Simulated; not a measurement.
Nb: response to strain

Base system: Nb in the bcc (W type) structure (space group Im-3m, No. 229; relaxed with 0.1 eV smearing).

```
Nb
1.0
   -1.65223     1.65223     1.65223
    1.65223    -1.65223     1.65223
    1.65223     1.65223    -1.65223
Nb
1
Direct
  0.00000   0.00000   0.00000
```

Cartesian axes are those of the cell as printed.

Strains are applied to the cell and any free atomic positions relax.

Method: r2SCAN, no spin-orbit coupling.

Notes on the quantities. energy relative to the base: free energy F; pressure: mean of the normal stresses, compression positive.

| variant | volume per atom | energy relative to the base | pressure |
|---|---|---|---|
| base | 18.04 Å³ | 0 meV/atom | 0.0 GPa |
| tensor shear ε_xy = +1.71 % | 18.04 Å³ | (withheld) | 0.1 GPa |
| tensor shear ε_xy = +1.14 % | 18.04 Å³ | +0.3 meV/atom | 0.0 GPa |
| tensor shear ε_xy = +2.00 % | 18.03 Å³ | +0.9 meV/atom | 0.1 GPa |
| tensor shear ε_xy = +1.43 % | 18.04 Å³ | +0.5 meV/atom | 0.0 GPa |
| tensor shear ε_xy = +0.86 % | 18.04 Å³ | +0.2 meV/atom | 0.0 GPa |
| tensor shear ε_xy = +0.29 % | 18.04 Å³ | 0.0 meV/atom | 0.0 GPa |
| tensor shear ε_xy = +0.57 % | 18.04 Å³ | +0.1 meV/atom | 0.0 GPa |

Q: Complete the table.

A: 
- tensor shear ε_xy = +1.71 %, energy relative to the base: +0.7 meV/atom

Stability against distortions was not tested. The final runs are not spin-polarised.
